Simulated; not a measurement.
The starting structures come from a database of crystals and need not be the phases stable at ambient conditions.

# Evanescent states of RbI (Fm-3m, rock salt, 2 atoms a cell, 50.3 Å³ an atom) along the normal of (111)

Calculation: r2SCAN (plane waves, PAW).

The gap is the functional's own, uncorrected, and κ follows it; spin-orbit coupling is left out. Mid-gap means the computed energy nearest the middle.

Energies count from the valence-band top; κ is the least over a 12×12 mesh across the current.

```tsv
E (eV)	κ (1/Å)	where
0.10	0.125	Γ
0.32	0.205	Γ
0.53	0.251	Γ
0.73	0.282	Γ
0.94	0.304	Γ
1.16	0.320	Γ
1.36	0.331	Γ
1.57	0.338	Γ
1.78	0.342	Γ
2.00	0.342	Γ
2.21	0.340	Γ
2.42	0.335	Γ
2.62	0.328	Γ
2.83	0.317	Γ
3.04	0.304	Γ
3.25	0.288	Γ
3.46	0.269	Γ
3.67	0.245	Γ
3.88	0.214	Γ
4.09	0.175	Γ
4.30	0.118	Γ
```

**Question.** How thick must the barrier be to attenuate the transmission by 10^4 when the electrodes' Fermi level lies at 2.21 eV, and what attenuation does that film give at 1.36 eV?

**Answer.** d = 4 ln 10 / (2 × 0.340) = 13.5 Å. At 1.36 eV it gives 4 × 0.331/0.340 = 3.9 decades.
